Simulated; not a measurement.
## Ligand and proton exchange on SiO2 surfaces

Thin periodic slabs, each step in the surface cell of its own model. Method: PBE-D3(BJ) (plane waves to 420 eV, PAW). Each barrier is the saddle point's height over the relaxed start (climbing-image NEB, finished by a saddle search where needed); no vibrational corrections are included. Cells are small and meshes coarse, so shifts of a tenth of an eV or more with better settings are possible. Spin is allowed only where an open shell was expected (on metallic slabs mostly not); no spin-orbit coupling or Hubbard U; saddle order mostly unchecked; each end was relaxed from one prepared geometry.

```tsv
step	adsorption (eV)	reaction energy (eV)	barrier (eV)
beta-cristobalite SiO2(100) with geminal silanols: H2O attacks the fragment of BCl3 (twice exchanged) and HCl forms, starting from the surface left by an earlier step (the surface fragment of BCl3 exchanges a second ligand with a neighbouring O-H group), after HCl has left	-0.27	-0.54	0.27
beta-cristobalite SiO2(100) with geminal silanols: the surface fragment of TMG exchanges a second ligand with a neighbouring O-H group, starting from the surface left by an earlier step (TMG exchanges a ligand with a surface O-H group and alkane forms), after CH4 has left	-	-0.34	?
beta-cristobalite SiO2(100) with geminal silanols: H2O attacks the fragment of TMG (twice exchanged) and alkane forms, starting from the surface left by an earlier step (the surface fragment of TMG exchanges a second ligand with a neighbouring O-H group), after CH4 has left	-	0.47	1.60
beta-cristobalite SiO2(100) with geminal silanols: HF replaces an OH group, which becomes water	-0.55	-0.21	1.09
beta-cristobalite SiO2(111) with single silanols: the surface fragment of Si2Cl6 exchanges a second ligand with a neighbouring O-H group, starting from the surface left by an earlier step (Si2Cl6 exchanges a ligand with a surface O-H group and HCl forms), after HCl has left	-	1.25	2.29
```

Q: Complete the blanks.

A: 
- beta-cristobalite SiO2(100) with geminal silanols: the surface fragment of TMG exchanges a second ligand with a neighbouring O-H group, starting from the surface left by an earlier step (TMG exchanges a ligand with a surface O-H group and alkane forms), after CH4 has left, barrier (eV): 0.93

Here TMG is trimethylgallium. The cristobalite slab is an idealised model of a hydroxylated silica surface, not a relaxed bulk phase.
